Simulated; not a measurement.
Consider a (001) superlattice of 6 layers of CaO and 6 of ZrC (both in the rock salt type), in-plane lattice that of ZrC; the cell holds Ca6O6Zr6C6. ZrC is a metal, and barriers are from its Fermi level to the edges of the other layer.

Level of theory: PBE (plane waves to 420 eV, PAW). Spin–orbit coupling is left out. Its k-point mesh 11×11×2, Fermi–Dirac width 0.05 eV.

Task: Predict its period and band alignment.

Result: 
- period = 28.99 Å
- in-plane lattice vector = 3.330 Å
- strain of bulk CaO held on this lattice, in plane and along the normal = -2.53 %, then +1.53 %
- hole barrier (PBE) = 2.16 eV
- electron barrier (PBE) = 1.42 eV
